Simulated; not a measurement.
A run: WSe2 with a change (two layers a cell, second turned by 180° and shifted by a/√3 the other way, start P6_3/mmc); PBE-D3(BJ) (PAW, without spin-orbit coupling), earlier PAW set.

Input:

Input:
```yaml
crystal:
  lattice:
    - [3.2865851891, 0, 0]
    - [-1.6432925946, 2.8462662655, 0]
    - [0, 0, 12.9438580558]
  atoms:
    - { symbol: Se, position: [0.6666666667, 0.3333333333, 0.1201940613] }
    - { symbol: W, position: [0, 0, 0.25] }
    - { symbol: Se, position: [0.6666666667, 0.3333333333, 0.3798059387] }
    - { symbol: Se, position: [0.3333333333, 0.6666666667, 0.6201940613] }
    - { symbol: W, position: [0, 0, 0.75] }
    - { symbol: Se, position: [0.3333333333, 0.6666666667, 0.8798059387] }
basis: { ecutwfc: 420, ecutrho_ratio: 4, xc_grid: 2, fft_grid_basis: typed }
kpoints: { mp_grid: { grid: [12, 12, 3] } }
hamiltonian:
  xc: pbe
  dispersion: d3bj
  pseudopotentials: { paw: { folder: ./paw }, kind: paw }
scf: { occupations: { method: fermi_dirac, width: 0.05 }, convergence: { dr2_threshold: 0.0000000006 } }
output: { forces: true, stress: true }
checkpoint: { write: state.ck, write_every: 1000 }
```

Output (explanatory and most iteration lines left out):

```
Pseudopotential: Se, paw, valence charge 16
Pseudopotential: W, paw, valence charge 14
Crystal: 6 atoms, lattice volume = 121.083 Å³
Basis set: ecut = 420 eV, 2395 PW (Γ), exchange–correlation on 48×48×180 points (8 copies of the dense FFT grid, shifted against one another)
Bands: 52, of which v1, the nominal top of the filled ones, is band 46 counted from 1 (45 counted from 0)
Symmetry: 24 space group operations
Space group: P63/mmc (ITA 194), of the structure as read, at distance tolerance 4.9e-5 Å
k-points: 38 of 432
Functional: x = pbe(κ = 0.804, μ = 0.2195149727645171), c = pbe(β = 0.06672455060314922)
SCF iter   1: F=—  HF=-42655.195363 eV  |F-HF|=—  |Δ(HF+E_count)|=         —  Δρ=3.61e-2  dr2=5.56e0  ethr=3.10e-3  ⟨swp⟩=5.9  Hψ=6865  notcnv=0
SCF iter   2: F=—  HF=-42654.432278 eV  |F-HF|=—  |Δ(HF+E_count)|=   7.63e-1  Δρ=2.23e-2  dr2=9.74e-1  ethr=3.10e-3  ⟨swp⟩=2.6  Hψ=2785  notcnv=0  defer=15
SCF 1 converged in 11 iterations: F = -42654.178818 eV  dr2 = 4.39e-10
SCF converged after 11 iterations
Free energy (F): -42654.178818 eV
Internal energy: -42654.178817 eV  (E = F + TS)
E sigma→0 (E₀):  -42654.178818 eV
Entropy (-TS):   -0.000001 eV (-0.000 meV/atom)
Fermi energy:    13.140244 eV
  E_disp       = -2.804818  (pairwise vdW)
--- Forces (eV/Å), atoms counted from 1 ---
  atom   1  Se    -0.00000000     0.00000000     0.00017477
  atom   2  W      0.00000000    -0.00000000     0.00000000
  atom   3  Se    -0.00000000     0.00000000    -0.00017477
  atom   4  Se     0.00000000    -0.00000000     0.00017477
  atom   5  W     -0.00000000    -0.00000000     0.00000000
  atom   6  Se     0.00000000    -0.00000000    -0.00017477
--- Stress (GPa, compression-positive) ---
       -0.001002      -0.000000      -0.000000
       -0.000000      -0.001002      -0.000000
       -0.000000      -0.000000       0.000816
  P = ⅓ Tr σ = -0.0004 GPa (-0.004 kbar)
```

With W present, leaving out spin-orbit coupling can change the band edges. Stability against distortions was not tested. The cell was made from WSe2 in the 2H-MoS2 type structure (space group P6_3/mmc, No. 194; layered, stacked along the Cartesian z axis) by this change: the layers are restacked (two layers a cell, second turned by 180° and shifted by a/√3 the other way, start P6_3/mmc; a/√3 is a third of the long diagonal of a hexagonal layer's cell, and shifts in brackets are in units of the in-plane vectors) and relaxed.
